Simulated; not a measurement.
The reference is AlN in the zinc blende structure (space group F-43m, No. 216; a = 4.378 Å).

Levels (PAW): PBEsol (420 eV, no spin-orbit coupling); HSE06 (420 eV, no spin-orbit coupling).

The geometry is relaxed with PBEsol.

PBEsol lowest conduction level above the VBM at special points: X 3.19 eV; Γ 4.06 eV; U 5.04 eV

With HSE06 at the same geometry, the lowest conduction level above the VBM at special points becomes X 4.55 eV; Γ 5.49 eV; U 6.48 eV (PBEsol: X 3.19 eV; Γ 4.06 eV; U 5.04 eV).

Single points use the geometry relaxed with PBEsol. The hybrid gap comes from the SCF mesh plus the semilocal run's edge points and a few special points and is an upper bound. The levels and masses belong to the bands next to the band gap. No phonon test of stability was made. This is not the structure that AlN has at room temperature and ambient pressure.
